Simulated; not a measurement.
Start from SnO in the litharge type structure (space group P4/nmm, No. 129; layered, stacked along the Cartesian z axis).

```
CELL_PARAMETERS angstrom
      3.83710     0.00000     0.00000
      0.00000     3.83710     0.00000
      0.00000     0.00000     4.75861
ATOMIC_POSITIONS crystal
  Sn 0.50000 0.00000 0.24344
  Sn 0.00000 0.50000 0.75656
  O  0.00000 0.00000 0.00000
  O  0.50000 0.50000 0.00000
```

Cartesian axes are those of the cell as printed.

Calculations: plane-wave PAW DFT at the PBE-D3(BJ) level (unnamed code 420 eV), without spin-orbit coupling.

One change was made to it. Results:

```tsv
quantity	base	after
energy relative to the base (free energy F)	0 meV/atom	+15 meV/atom
volume per atom	17.52 Å³	17.42 Å³
band gap	zero	zero
```

Which of these changes matches the shifts?
(A) uniaxial stress, 2 GPa compression along x
(B) uniaxial stress, 3 GPa compression along x
(C) isotropic strain +5.69 %
(D) uniaxial strain ε_yy = +4.26 %

B, uniaxial stress, 3 GPa compression along x. For comparison, the energy relative to the base in the other runs: isotropic strain +5.69 % gives +66 meV/atom; uniaxial strain ε_yy = +4.26 % gives +8.8 meV/atom; uniaxial stress, 2 GPa compression along x gives +7.9 meV/atom.

Beyond what the load breaks, stability against distortions was not tested. All final runs are without spin polarisation. A zero or small gap of SnO can be the functional's error rather than a property of the material.
